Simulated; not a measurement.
Starting structure for a 2x2 cell of the 1x1 (110) surface of 3C silicon carbide (cut with top plane C + Si), relaxed from a rattled start.

Host crystal: 3C silicon carbide, with a band gap (PBE, scalar-relativistic without spin-orbit coupling).

```yaml
crystal:
  lattice:
    - [6.19426, 0.00000, 0.00000]
    - [0.00000, 8.76000, 0.00000]
    - [0.00000, 0.00000, 27.00000]
  atoms:
    - { symbol: C, position: [0.00000, 0.36841, 0.35704] }
    - { symbol: C, position: [0.00000, 0.86841, 0.35704] }
    - { symbol: C, position: [0.50000, 0.36841, 0.35704] }
    - { symbol: C, position: [0.50000, 0.86841, 0.35704] }
    - { symbol: Si, position: [0.25000, 0.27125, 0.36602] }
    - { symbol: Si, position: [0.25000, 0.77125, 0.36602] }
    - { symbol: Si, position: [0.75000, 0.27125, 0.36602] }
    - { symbol: Si, position: [0.75000, 0.77125, 0.36602] }
    - { symbol: C, position: [0.25000, 0.11854, 0.41341] }
    - { symbol: C, position: [0.25000, 0.61854, 0.41341] }
    - { symbol: C, position: [0.75000, 0.11854, 0.41341] }
    - { symbol: C, position: [0.75000, 0.61854, 0.41341] }
    - { symbol: Si, position: [0.00000, 0.99658, 0.41191] }
    - { symbol: Si, position: [0.00000, 0.49658, 0.41191] }
    - { symbol: Si, position: [0.50000, 0.99658, 0.41191] }
    - { symbol: Si, position: [0.50000, 0.49658, 0.41191] }
    - { symbol: C, position: [0.00000, 0.37268, 0.47117] }
    - { symbol: C, position: [0.00000, 0.87268, 0.47117] }
    - { symbol: C, position: [0.50000, 0.37268, 0.47117] }
    - { symbol: C, position: [0.50000, 0.87268, 0.47117] }
    - { symbol: Si, position: [0.25000, 0.24764, 0.47189] }
    - { symbol: Si, position: [0.25000, 0.74764, 0.47189] }
    - { symbol: Si, position: [0.75000, 0.24764, 0.47189] }
    - { symbol: Si, position: [0.75000, 0.74764, 0.47189] }
    - { symbol: C, position: [0.24346, 0.12696, 0.52930] }
    - { symbol: C, position: [0.25723, 0.62069, 0.52608] }
    - { symbol: C, position: [0.74911, 0.12012, 0.53026] }
    - { symbol: C, position: [0.75156, 0.61336, 0.52661] }
    - { symbol: Si, position: [0.00713, 0.00150, 0.52693] }
    - { symbol: Si, position: [0.99999, 0.50016, 0.52898] }
    - { symbol: Si, position: [0.50707, 0.99908, 0.52794] }
    - { symbol: Si, position: [0.49791, 0.50364, 0.52395] }
    - { symbol: C, position: [0.99888, 0.36869, 0.58395] }
    - { symbol: C, position: [0.00269, 0.86478, 0.58818] }
    - { symbol: C, position: [0.49899, 0.37232, 0.58884] }
    - { symbol: C, position: [0.50309, 0.86350, 0.58378] }
    - { symbol: Si, position: [0.26415, 0.24591, 0.58681] }
    - { symbol: Si, position: [0.25116, 0.74545, 0.58967] }
    - { symbol: Si, position: [0.75027, 0.24662, 0.58677] }
    - { symbol: Si, position: [0.75379, 0.74064, 0.58932] }
    - { symbol: C, position: [0.26230, 0.10966, 0.63840] }
    - { symbol: C, position: [0.25498, 0.63290, 0.64111] }
    - { symbol: C, position: [0.73990, 0.12172, 0.64141] }
    - { symbol: C, position: [0.74592, 0.61637, 0.64395] }
    - { symbol: Si, position: [0.99673, 0.02279, 0.63365] }
    - { symbol: Si, position: [0.99318, 0.51938, 0.63222] }
    - { symbol: Si, position: [0.50005, 0.01479, 0.63195] }
    - { symbol: Si, position: [0.51176, 0.52090, 0.63388] }
```

Calculation: PBE (plane waves to 420 eV, PAW).

Model: 48-atom slab, 7.7 Å thick at the start (thin: gaps and levels are the slab's own), 3x3x1 mesh, Fermi-Dirac 0.01 eV, dipole correction, 24 atoms held, the rest relaxed; no spin, no spin-orbit, no U. Held atoms (counted from 1): 1, 2, 3, 4, 5, 6, 7, 8, 9, 10, 11, 12, 13, 14, 15, 16, 17, 18, 19, 20, 21, 22, 23, 24.

**Question.** Which atoms move most when this structure relaxes, how far, and what energy is gained?

**Answer.** the energy falls by 1.58 eV. Moves over a fifth of the largest (Å, atoms counted from 1):

| atom | Δx | Δy | Δz |
|---|---|---|---|
| C41 | -0.08 | 0.08 | 0.12 |
| C42 | -0.03 | -0.13 | 0.05 |
| Si32 | 0.01 | -0.05 | 0.11 |
| C28 | -0.01 | 0.08 | 0.06 |
| C26 | -0.04 | 0.02 | 0.07 |
| C36 | -0.02 | 0.04 | 0.08 |
| Si37 | -0.09 | 0.01 | 0.03 |
| C43 | 0.06 | -0.03 | 0.04 |
| Si47 | 0.00 | 0.06 | 0.05 |
| C33 | 0.01 | 0.00 | 0.07 |
| C35 | 0.01 | -0.03 | -0.06 |
| Si40 | -0.02 | 0.05 | -0.03 |
| Si48 | -0.07 | 0.00 | 0.00 |
| C25 | 0.04 | -0.04 | -0.01 |
| Si29 | -0.04 | -0.03 | 0.03 |
| C34 | -0.02 | 0.03 | -0.04 |
| Si46 | 0.04 | 0.02 | 0.05 |
| Si31 | -0.04 | -0.01 | 0.00 |
| C27 | 0.01 | 0.02 | -0.04 |
| Si38 | -0.01 | 0.01 | -0.04 |
| Si39 | 0.00 | 0.00 | 0.04 |
| C44 | 0.02 | 0.02 | -0.03 |

Path of the relaxation:

```csv
step,E − E_final (eV)
1,1.581
2,0.489
3,0.001
4,0.001
5,0.000
```
